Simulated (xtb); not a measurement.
xtb 6.7.1, GFN2-xTB: V(S)(F)2(NEt2) (CC[N](CC)[V]([F])([F])=[S]), 19 atoms. The geometry is a generated start, not checked to be a minimum at this level.

```
Item                      Result
-----------------  -------------
run flags                 --grad
method                  GFN2-xTB
--acc                1 (default)
--etemp (K)        300 (default)
basis functions               58
valence electrons             56
```

```xyz
19

V      1.4989     1.0875     0.4633
S      2.7659     1.2442    -1.1276
F      2.3736     0.5179     1.7586
F      0.5153     2.4516     0.3430
N      0.5260    -0.2730    -0.0224
C     -0.1874    -0.9333     1.0521
C     -0.9450     0.0632     1.9350
C      0.2366    -0.7329    -1.3549
C     -0.8308     0.1468    -2.0124
H     -0.9031    -1.6524     0.6348
H      0.5369    -1.4902     1.6682
H     -1.5778    -0.4751     2.6381
H     -0.2534     0.6870     2.5077
H     -1.5726     0.7040     1.3126
H      1.1650    -0.6595    -1.9411
H     -0.0941    -1.7800    -1.3427
H     -0.5222     1.1908    -1.9340
H     -0.9401    -0.1150    -3.0611
H     -1.7915     0.0184    -1.5172
```

Charge 0 and multiplicity 1 are set for this test and not shown to be the ground state.

One run each on 1 thread. Values of broydamp tried: 0.02, 0.05, 0.1, 0.2, 0.4 (default), 0.6, 0.8, 1.

Problem. Which value of broydamp needs the fewest SCC iterations, and what happens away from it?

Solution. Fewest SCC iterations, within one of each other: 0.1 with 20, 0.2 with 21. The count rises to 33 at 1. All converge to one solution.

| broydamp | SCC iterations | end |
|---|---|---|
| 0.02 | 31 | same solution |
| 0.05 | 24 | same solution |
| 0.1 | 20 | same solution |
| 0.2 | 21 | same solution |
| 0.4 (default) | 25 | same solution |
| 0.6 | 26 | same solution |
| 0.8 | 25 | same solution |
| 1 | 33 | same solution |
